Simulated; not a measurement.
Input and output of a self-consistent single point for a (100) slab of ZrB2 (cut from a parent of space group no. 191; 9 atoms in the cell) (unnamed code).

Method: PBE (plane waves, PAW; the unnamed code).

```xyz
9
Lattice="3.1858 0.0000 0.0000 0.0000 3.5476 0.0000 0.0000 0.0000 21.3574" Properties=species:S:1:pos:R:3 pbc="T T T"
Zr     0.7965     0.0000     7.9197
B      2.3894     1.7738     7.0000
B      2.3894     1.7738     8.8394
Zr     2.3894     0.0000    10.6787
B      0.7965     1.7738     9.7590
B      0.7965     1.7738    11.5984
Zr     0.7965     0.0000    13.4377
B      2.3894     1.7738    12.5181
B      2.3894     1.7738    14.3574
```

Reference input (self-consistent single point, DFT, PBE, plane waves, default PAW files): basis.ecutwfc = 30.9 Ry; kpoints.mp_grid.grid = 9 9 1; hamiltonian.xc = pbe; hamiltonian.pseudopotentials = {kind: paw} (the program's default PAW files); scf.occupations.method = fermi_dirac; scf.occupations.width = 0.0073 Ry. This run's input differs from it in these lines:

Unnamed-code input:
```diff
@@ -16,3 +16,3 @@
 basis:
-  ecutwfc: 30.9 Ry
+  ecutwfc: 61.7 Ry
 kpoints:
```

The program printed (abridged):

```
SCF iter   1: F=—  HF=-13489.989005 eV  |F-HF|=—  |Δ(HF+E_count)|=         —  Δρ=5.10e-3  dr2=5.07e-1  ethr=1.77e-3  ⟨swp⟩=8.0  Hψ=4626  notcnv=0  defer=1
all-band conjugate gradients solve this SCF's bands
preconditioner: auto → LDOS
SCF iter   2: F=—  HF=-13489.948709 eV  |F-HF|=—  |Δ(HF+E_count)|=   4.03e-2  Δρ=1.99e-3  dr2=2.24e-2  ethr=9.38e-4  ⟨swp⟩=2.2  Hψ=1332  notcnv=0  defer=8
   [... lines left out ...]
SCF iter   4: F=—  HF=-13489.947988 eV  |F-HF|=—  |Δ(HF+E_count)|=   4.82e-5  Δρ=7.91e-5  dr2=2.28e-5  ethr=1.20e-6  ⟨swp⟩=2.8  Hψ=1612  notcnv=0  defer=8
SCF iter   5: F=—  HF=-13489.948112 eV  |F-HF|=—  |Δ(HF+E_count)|=   1.23e-4  Δρ=1.85e-5  dr2=9.26e-7  ethr=4.22e-8  ⟨swp⟩=2.2  Hψ=1522  notcnv=0  defer=7
SCF iter   6: F=—  HF=-13489.948112 eV  |F-HF|=—  |Δ(HF+E_count)|=   2.13e-7  Δρ=5.57e-6  dr2=1.71e-7  ethr=1.85e-10  ⟨swp⟩=13.3  Hψ=5338  notcnv=0
SCF iter   7: F=-13489.948112 eV  HF=-13489.948112 eV  |F-HF|=4.70e-9  |Δ(HF+E_count)|=   4.14e-8  Δρ=1.64e-6  dr2=7.22e-9  ethr=1.85e-10  ⟨swp⟩=5.1  Hψ=3338  notcnv=0
SCF 1 converged in 7 iterations: F = -13489.948112 eV  dr2 = 7.22e-9
Free energy (F): -13489.948112 eV
Internal energy: -13489.850129 eV  (E = F + TS)
E sigma→0 (E₀):  -13489.899120 eV
Entropy (-TS):   -0.097983 eV (-10.887 meV/atom)
Fermi energy:    2.607023 eV
--- Forces (eV/Å), atoms counted from 1 ---
  atom   1  Zr     0.00000000     0.00000000    -1.76051623
  atom   2  B      0.00000000     0.00000000     1.79327659
  atom   3  B      0.00000000     0.00000000    -0.13364801
  atom   4  Zr     0.00000000     0.00000000     0.00000000
  atom   5  B      0.00000000     0.00000000    -0.06304136
  atom   6  B      0.00000000     0.00000000     0.06304136
  atom   7  Zr     0.00000000     0.00000000     1.76051623
  atom   8  B      0.00000000     0.00000000     0.13364801
  atom   9  B      0.00000000     0.00000000    -1.79327659
--- Stress (GPa, compression-positive) ---
       -3.641821       0.000000       0.000000
        0.000000      -4.402761       0.000000
        0.000000       0.000000      -1.905986
  P = ⅓ Tr σ = -3.3169 GPa (-33.169 kbar)
  The stress holds the Pulay correction. Without it, at fixed plane waves, as pw.x and ABINIT print it: P = -3.3172 GPa
```

The run converged in 7 iterations. Against the reference run the free energy goes down by 1.2 meV/atom and the largest force hardly changes (1.792 to 1.793 eV/Å).

The starting cell has typed, rounded lattice constants, without a prior relaxation at this level. The slab is cut from that crystal, and its faces are unrelaxed. Its lattice was rescaled by up to half a per cent. Spin polarisation is off, though cut faces can carry moments; the slab shows no gap. Forces in this geometry exceed 1 eV/Å.

Cost on one core of a shared machine: roughly 40 s.
